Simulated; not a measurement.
Take Mg3Sb2 (space group P-3m1, No. 164; a = 4.596 Å, c = 7.272 Å) as the base. Axes: x lies along a and z along c of the hexagonal cell.

One thing is altered: biaxial strain −3.83 %, plane normal [001], relaxed out of plane (Cartesian); in-plane vectors clamped, the third vector and the atoms free.

Levels (PAW): PBE (420 eV, scalar-relativistic without spin-orbit coupling); r2SCAN (500 eV, scalar-relativistic without spin-orbit coupling).

The geometry is relaxed with PBE.

| Quantity | Result |
|---|---|
| PBE lowest conduction level above the VBM at special points | K 0.30 eV; L 0.69 eV; M 0.85 eV; Γ 1.45 eV |
| PBE smallest direct gap | 1.39 eV |
| PBE width of the top valence band | 2.49 eV |
| PBE pressure | 2.91 GPa |

With r2SCAN at the same geometry, the lowest conduction level above the VBM at special points goes from K 0.30 eV; L 0.69 eV; M 0.85 eV; Γ 1.45 eV to K 0.64 eV; L 1.16 eV; M 1.28 eV; Γ 2.12 eV; the smallest direct gap grows by 0.50 eV, from 1.39 eV to 1.89 eV; the width of the top valence band goes up by 0.05 eV, from 2.49 eV to 2.54 eV; the pressure drops by 0.81 GPa, from 2.91 GPa to 2.10 GPa.

Single points use the geometry relaxed with PBE. Their cutoffs differ, which shifts pressures a little. With Sb present, leaving out spin-orbit coupling can change the band edges. Stability against distortions was not tested. The zero or small gap of Mg3Sb2 can change with the level of theory.
